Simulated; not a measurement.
Here is the system:

```
VN
1.0
    2.71007     0.00000     0.00000
   -1.35503     2.34699     0.00000
    0.00000     0.00000     2.62163
V N
1 1
Direct
  0.66667   0.33333   0.00000
  0.33333   0.66667   0.50000
```

The numbers are results of PBEsol, DFPT electron-phonon coupling, linearised Boltzmann equation (plane waves, PAW, scalar-relativistic), not measurements. Cell: relaxed with this functional, without spin-orbit coupling.

Task: What phonon-limited resistivity does this give at 300 K?

Result: 18.4 (x), 18.4 (y), 19.3 (z) μΩ·cm.

A metal at this level (no band gap). Only scattering by harmonic phonons is included (no impurities, grain boundaries, electron-electron scattering or thermal expansion). Spin-orbit coupling is left out. Few carriers conduct, so the values hang on small band overlaps. Halving the electron mesh (36x36x32) moves the resistivity by up to 6 % at 300 K. Smearing 0.20 eV; phonons on a 6x6x5 q mesh, which this run doesn't test.

VN (P-6m2) is not the form stable at room temperature and pressure; it is a metastable, high-pressure, high- or low-temperature or hypothetical form. Treated as nonmagnetic (a ferromagnetic start lost its moment, other orders weren't tried): VN (P-6m2).
